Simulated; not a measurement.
Start of a relaxation of (MgS)9/(ZnSe)1 zinc blende (001) superlattice on MgS (MgS held in this type, which need not be the stable form):

```xyz
20
Lattice="4.0292 0.0000 0.0000 0.0000 4.0292 0.0000 0.0000 0.0000 28.5247" Properties=species:S:1:pos:R:3 pbc="T T T"
Mg     0.0000     0.0000     0.0000
S      2.0146     0.0000     1.4245
Mg     2.0146     2.0146     2.8491
S      0.0000     2.0146     4.2736
Mg     0.0000     0.0000     5.6981
S      2.0146     0.0000     7.1227
Mg     2.0146     2.0146     8.5472
S      0.0000     2.0146     9.9717
Mg     0.0000     0.0000    11.3963
S      2.0146     0.0000    12.8208
Mg     2.0146     2.0146    14.2453
S      0.0000     2.0146    15.6699
Mg     0.0000     0.0000    17.0944
S      2.0146     0.0000    18.5189
Mg     2.0146     2.0146    19.9435
S      0.0000     2.0146    21.3680
Mg     0.0000     0.0000    22.7925
S      2.0146     0.0000    24.2171
Zn     2.0146     2.0146    25.6501
Se     0.0000     2.0146    27.0916
```

Computed with PBE (plane waves to 420 eV, PAW). Spin–orbit coupling is left out. Its k-point mesh 6×6×1, Fermi–Dirac width 0.01 eV.

Held fixed: cell quantities a, b, angles; free forces relaxed under 0.02 eV/Å.

Task: What does it relax into, and how much energy is released?

Result: The energy falls by 0.100 eV, and the end has space group Pmm2, which the start had and the run cannot lower.

```xyz
20
Lattice="4.0292 0.0000 0.0000 0.0000 4.0292 0.0000 0.0000 0.0000 28.5306" Properties=species:S:1:pos:R:3 pbc="T T T"
Mg     0.0000     0.0000     0.0142
S      2.0146     0.0000     1.4438
Mg     2.0146     2.0146     2.8712
S      0.0000     2.0146     4.2936
Mg     0.0000     0.0000     5.7188
S      2.0146     0.0000     7.1415
Mg     2.0146     2.0146     8.5669
S      0.0000     2.0146     9.9895
Mg     0.0000     0.0000    11.4150
S      2.0146     0.0000    12.8378
Mg     2.0146     2.0146    14.2635
S      0.0000     2.0146    15.6864
Mg     0.0000     0.0000    17.1121
S      2.0146     0.0000    18.5352
Mg     2.0146     2.0146    19.9611
S      0.0000     2.0146    21.3843
Mg     0.0000     0.0000    22.8092
S      2.0146     0.0000    24.2261
Zn     2.0146     2.0146    25.5225
Se     0.0000     2.0146    26.9594
```
